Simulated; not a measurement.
Output of an unnamed-code run (abridged):

```
WARN the atoms were moved onto the symmetric positions of the space group found under crystal.symmetry.tolerance 1.0e-5 (fractional …
WARN dft: RAYON_NUM_THREADS=1 ignored (pool sized by the plan → 1); use --threads N
Pseudopotentials: kind: paw
Pseudopotential: F, paw, valence charge 7
Pseudopotential: Na, paw, valence charge 9
Crystal: 8 atoms, lattice volume = 226.071 Å³
Basis set: ecut = 420 eV, 4463 PW (Γ), exchange–correlation on 48×64×288 points (8 copies of the dense FFT grid, shifted against one another)
Bands: 40, of which v1, the nominal top of the filled ones, is band 32 counted from 1 (31 counted from 0)
Symmetry: 16 space group operations
Space group: P4/nmm (ITA 129), of the structure as read, at distance tolerance 6.1e-5 Å
k-points: 21 of 100
Initial density: superposition of atomic densities (neutral atoms: chi_scale 0, normalization atom), corrected by the library's trained network
Initial wavefunctions: pseudopotential atomic-orbital guess
Eigensolver: davidson
Functional: x = pbe(κ = 0.804, μ = 0.2195149727645171), c = pbe(β = 0.06672455060314922)
SCF iter   1: F=—  HF=-9189.362652 eV  |F-HF|=—  |Δ(HF+E_count)|=         —  Δρ=4.67e-4  dr2=2.11e-3  ethr=1.77e-3  ⟨swp⟩=7.2  Hψ=3513  notcnv=0
all-band conjugate gradients solve this SCF's bands
preconditioner: auto → Resta (q_TF=auto, 2.211 Å⁻¹)
SCF iter   2: F=—  HF=-9189.360300 eV  |F-HF|=—  |Δ(HF+E_count)|=   2.35e-3  Δρ=2.44e-4  dr2=3.46e-4  ethr=3.30e-6  ⟨swp⟩=3.4  Hψ=1946  notcnv=0  defer=47
SCF iter   3: F=—  HF=-9189.360713 eV  |F-HF|=—  |Δ(HF+E_count)|=   4.13e-4  Δρ=2.19e-4  dr2=6.85e-5  ethr=5.40e-7  ⟨swp⟩=3.5  Hψ=1347  notcnv=0  defer=47
SCF iter   4: F=—  HF=-9189.360562 eV  |F-HF|=—  |Δ(HF+E_count)|=   1.51e-4  Δρ=5.47e-5  dr2=4.25e-6  ethr=1.07e-7  ⟨swp⟩=2.4  Hψ=1596  notcnv=0  defer=47
SCF iter   5: F=—  HF=-9189.360572 eV  |F-HF|=—  |Δ(HF+E_count)|=   1.01e-5  Δρ=1.75e-5  dr2=3.97e-7  ethr=6.64e-9  ⟨swp⟩=3.1  Hψ=1599  notcnv=0  defer=47
iter 6 met the thresholds in force, and the SCF goes on: an eigenvalue changes by 35.55 meV, over its tolerance of 10.00 meV (output.eigenvalues, Limitations)
SCF iter   6: F=-9189.360573 eV  HF=-9189.360573 eV  |F-HF|=1.09e-7  |Δ(HF+E_count)|=   2.10e-7  Δρ=5.75e-6  dr2=4.63e-8  ethr=1.56e-10  ⟨swp⟩=12.2  Hψ=3895  notcnv=0
iter 7 met the thresholds in force, and the SCF goes on: an eigenvalue changes by 28.60 meV, over its tolerance of 10.00 meV (output.eigenvalues, Limitations)
SCF iter   7: F=-9189.360573 eV  HF=-9189.360573 eV  |F-HF|=7.09e-8  |Δ(HF+E_count)|=   5.49e-8  Δρ=2.11e-6  dr2=6.36e-9  ethr=7.24e-11  ⟨swp⟩=4.9  Hψ=3397  notcnv=0
Mixer restart at iter 7: flushing history
SCF iter   8: F=-9189.360573 eV  HF=-9189.360573 eV  |F-HF|=1.77e-8  |Δ(HF+E_count)|=   7.97e-8  Δρ=3.70e-6  dr2=1.94e-8  ethr=9.94e-12  ⟨swp⟩=6.4  Hψ=3239  notcnv=0
SCF 1 converged in 8 iterations: F = -9189.360573 eV  dr2 = 1.94e-8
SCF converged after 8 iterations
an eigenvalue changed by more than its tolerance at an iteration that met the thresholds in force, so the SCF went on 2 times, its first undamped step at …
Free energy (F): -9189.360573 eV
Harris-Foulkes:  -9189.360573 eV  (|F-HF|=1.77e-8)
Internal energy: -9189.360573 eV  (E = F + TS)
E sigma→0 (E₀):  -9189.360573 eV
Fermi energy:    -0.455086 eV
--- Per-component energies (eV) ---
  E_band       = -1212.405952
  E_kinetic    = 1315.137692
  E_local      = -45610.432340  (includes V_loc(G=0)·N_el)
  E_nonlocal   = 754.453998
  E_hartree    = 21683.479216
  E_xc         = -480.198417
  E_vxc        = -615.906473  (∫ρ·V_xc dr)
  E_paw        = -1854.347182  (= ΣΔE_a)
  E_vpaw       = -422.618362  (= ΣTr[D̂ρ^β])
  E_aug_tail   = 0.008198  (compensation charges beyond the density's cutoff)
  E_ewald      = 15002.538263
  E_smearing   = -0.000000  (= −TS)
  E_closure    = -0.000000  (closes the sum)
  Σ components = -9189.360573   (vs F -9189.360573, Δ=0.00e0)
--- Forces (eV/Å), atoms counted from 1 ---
  atom   1  F      0.00000000     0.00000000    -0.01389983
  atom   2  F      0.00000000     0.00000000    -0.13461190
  atom   3  F      0.00000000     0.00000000     0.13461190
  atom   4  F      0.00000000     0.00000000     0.01389983
  atom   5  Na    -0.00000000    -0.00000000    -0.00551986
  atom   6  Na    -0.00000000     0.00000000     0.03192612
  atom   7  Na    -0.00000000     0.00000000    -0.03192612
  atom   8  Na    -0.00000000    -0.00000000     0.00551986
  max |Σ_I F_I| component: 5.20e-18 eV/Å
--- Stress (GPa, compression-positive) ---
       -0.039533       0.000000       0.000000
        0.000000      -0.039533       0.000000
        0.000000       0.000000       0.538119
  P = ⅓ Tr σ = 0.1530 GPa (1.530 kbar)
  The stress holds the Pulay correction. Without it, at fixed plane waves, as pw.x and ABINIT print it: P = -0.0540 GPa
--- Band table (eV; the first three rows and the last of 21) ---
  k-point 0: bands = ["-50.7501", "-50.7501", "-50.3556", "-50.3473", "-22.8517", "-22.8460", "-22.6216", "-22.6216", "-22.6216", "-22.6216", "-22.5638", "-22.5045", "-22.2638", "-22.2638", "-22.2489", "-22.2379", "-22.2379", "-22.0892", "-21.8960", [...]
  k-point 1: bands = ["-50.7497", "-50.7497", "-50.3550", "-50.3471", "-22.8676", "-22.8618", "-22.7191", "-22.7090", "-22.6204", "-22.6203", "-22.5500", "-22.4934", "-22.3313", "-22.3046", "-22.2619", "-22.2373", "-22.0836", "-21.9910", "-21.8545", [...]
  k-point 2: bands = ["-50.7486", "-50.7486", "-50.3533", "-50.3466", "-22.9231", "-22.9115", "-22.8574", "-22.8338", "-22.6170", "-22.6170", "-22.5949", "-22.5544", "-22.3313", "-22.2984", "-22.2567", "-22.2358", "-21.9107", "-21.8436", "-21.7502", [...]
  k-point 20: bands = ["-50.7419", "-50.7419", "-50.3432", "-50.3432", "-22.8035", "-22.8035", "-22.6883", "-22.6883", "-22.6882", "-22.6882", "-22.4799", "-22.4799", "-22.3395", "-22.3395", "-22.2972", "-22.2972", "-22.0647", "-22.0647", [...]
```

The structure:

```xyz
8
Lattice="3.2837 0.0000 0.0000 -3.2837 3.2837 0.0000 0.0000 0.0000 20.9658" Properties=species:S:1:pos:R:3 pbc="T T T"
F     -1.6419     1.6419     9.3219
F      0.0000     0.0000     7.0000
F     -1.6419     1.6419    13.9658
F      0.0000     0.0000    11.6438
Na     0.0000     0.0000     9.3219
Na    -1.6419     1.6419     7.0000
Na     0.0000     0.0000    13.9658
Na    -1.6419     1.6419    11.6438
```

Problem. Write an input that gives this output.

Solution. Other spellings and defaults could give the same log, and not every line can be read from it. The input that was run (DFT, PBE, plane waves, default PAW files):

Unnamed-code input:
```yaml
crystal:
  lattice:
    - [3.28372600, 0.00000000, 0.00000000]
    - [-3.28372600, 3.28372600, 0.00000000]
    - [0.00000000, 0.00000000, 20.96580300]
  atoms:
    - { symbol: F, position_ang: [-1.64186300, 1.64186300, 9.32192016] }
    - { symbol: F, position_ang: [0.00000000, 0.00000000, 6.99999941] }
    - { symbol: F, position_ang: [-1.64186300, 1.64186300, 13.96580359] }
    - { symbol: F, position_ang: [0.00000000, 0.00000000, 11.64379898] }
    - { symbol: Na, position_ang: [0.00000000, 0.00000000, 9.32192016] }
    - { symbol: Na, position_ang: [-1.64186300, 1.64186300, 6.99999941] }
    - { symbol: Na, position_ang: [0.00000000, 0.00000000, 13.96580359] }
    - { symbol: Na, position_ang: [-1.64186300, 1.64186300, 11.64379898] }
basis:
  ecutwfc: 420.0
kpoints:
  mp_grid: { grid: [10, 10, 1] }
hamiltonian:
  xc: pbe
  pseudopotentials: { kind: paw }
scf:
  occupations: { method: fermi_dirac, width: 0.01 }
output:
  forces: true
  eigenvalues: true
  stress: true
```

The starting cell has typed, rounded lattice constants, without a prior relaxation at this level. The slab is cut from that crystal, and its faces are unrelaxed. Its lattice was rescaled by up to half a per cent. Spin polarisation is off, though cut faces can carry moments; a gap of a slab can lie between surface states.

The unnamed code is an electronic-structure program.
